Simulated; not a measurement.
**CdTe: alloy series**

Start from CdTe in the zinc blende structure (space group F-43m, No. 216; a = 6.6180 Å).

The other end (x = 1) is ZnTe in the zinc blende structure (space group F-43m, No. 216): 29.49 Å³/atom, gap 1.08 eV.

Zn replaces a fraction x of Cd; each row is one arrangement (x, atoms in the cell, starting space group or random), fully relaxed.

Computed with PBE, PAW, 420 eV (scalar-relativistic without spin-orbit coupling).

Candidates:
(a) x(Zn) = 0.333, 6 atoms, I-4m2
(b) x(Zn) = 0.25, 8 atoms, I-42m
(c) x(Zn) = 0.5, 8 atoms, Pmn2_1
(d) x(Zn) = 0.75, 8 atoms, P-43m
(e) x(Zn) = 0.333, 6 atoms, P3m1

Before the change:

| Quantity | Result |
|---|---|
| Volume per atom | 36.23 Å³ |

Task: Order them by volume per atom, highest first.

Result: (b) x(Zn) = 0.25, 8 atoms, I-42m (34.42 Å³), (e) x(Zn) = 0.333, 6 atoms, P3m1 (33.95 Å³), (a) x(Zn) = 0.333, 6 atoms, I-4m2 (33.89 Å³), (c) x(Zn) = 0.5, 8 atoms, Pmn2_1 (32.69 Å³), (d) x(Zn) = 0.75, 8 atoms, P-43m (31.09 Å³)

Each cell is one ordered arrangement of few atoms, which overstates ordering effects compared with a random alloy. With Te present, leaving out spin-orbit coupling can change the band edges. Whether these cells are dynamically stable was not tested.
